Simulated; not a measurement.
Parameter sweep on Ti3SiC2 (P6_3/mmc, 12 atoms in the cell)

```yaml
crystal:
  lattice:
    - [3.13275, 0.00000, 0.00000]
    - [-1.56638, 2.71304, 0.00000]
    - [0.00000, 0.00000, 18.05735]
  atoms:
    - { symbol: Ti, position: [0.66667, 0.33333, 0.36492] }
    - { symbol: Ti, position: [0.33333, 0.66667, 0.63508] }
    - { symbol: Ti, position: [0.33333, 0.66667, 0.86492] }
    - { symbol: Ti, position: [0.66667, 0.33333, 0.13508] }
    - { symbol: Ti, position: [0.00000, 0.00000, 0.50000] }
    - { symbol: Ti, position: [0.00000, 0.00000, 0.00000] }
    - { symbol: Si, position: [0.00000, 0.00000, 0.75000] }
    - { symbol: Si, position: [0.00000, 0.00000, 0.25000] }
    - { symbol: C, position: [0.33333, 0.66667, 0.42751] }
    - { symbol: C, position: [0.66667, 0.33333, 0.57249] }
    - { symbol: C, position: [0.66667, 0.33333, 0.92751] }
    - { symbol: C, position: [0.33333, 0.66667, 0.07249] }
```

Base run A: the program with LDA (PW92), PAW files made with PBE, self-consistent single point.

Its settings: kpoints.mp_grid.grid = 13 13 2; hamiltonian.xc = lda; hamiltonian.pseudopotentials = {kind: paw} (the program's default PAW files); scf.occupations.method = methfessel_paxton; scf.occupations.width = 0.05 eV.

The starting cell comes from a database of computed structures (which also holds hypothetical and non-ambient phases and stackings), without a prior relaxation at this level. Its lattice was rescaled by a random factor within 2.5 % of one. Spin polarisation is off. In the base run, with a pressure of about -19 GPa the cell is away from its equilibrium volume at this level. The program's pressure includes its estimate of the finite-basis (Pulay) stress.

ΔF is the free energy per atom less that of run A. TS is the internal energy less the free energy; with Methfessel-Paxton smearing it is no physical entropy term and can be negative.

Run A gave: pressure (GPa) -19.49; largest force (eV/Å) 0.786; TS (meV/atom) 0.2.

Runs:
- B: scf.occupations.width = 0.002 eV
- C: scf.occupations.width = 0.01 eV
- D: scf.occupations.width = 0.025 eV
- E: scf.occupations.width = 0.1 eV
- F: scf.occupations.width = 0.15 eV
- G: scf.occupations.width = 0.2 eV
- H: scf.occupations.width = 0.3 eV
- I: scf.occupations.width = 0.5 eV
- J: scf.occupations.width = 0.8 eV

Problem. What does run H change against A?

Solution. The free energy falls by 1.6 meV/atom, the pressure hardly changes (-19.49 to -19.50 GPa) and the largest force goes from 0.786 to 0.770 eV/Å.

Problem. What does run I change against A?

Solution. The free energy drops by 1.9 meV/atom, the pressure hardly changes (-19.49 to -19.56 GPa) and the largest force goes from 0.786 to 0.744 eV/Å.

| run | ΔF (meV/atom) | pressure (GPa) | largest force (eV/Å) | TS (meV/atom) |
|---|---|---|---|---|
| A | 0.00 | -19.49 | 0.786 | 0.2 |
| B | 0.06 | -19.49 | 0.781 | 0.0 |
| C | 0.06 | -19.49 | 0.783 | 0.0 |
| D | 0.06 | -19.50 | 0.787 | 0.0 |
| E | -0.24 | -19.49 | 0.782 | 0.6 |
| F | -0.57 | -19.49 | 0.781 | 1.0 |
| G | -0.92 | -19.49 | 0.777 | 1.5 |
| H | -1.58 | -19.50 | 0.770 | 1.6 |
| I | -1.94 | -19.56 | 0.744 | -0.8 |
| J | 1.34 | -19.78 | 0.717 | -18.6 |

Keys are those of the program.
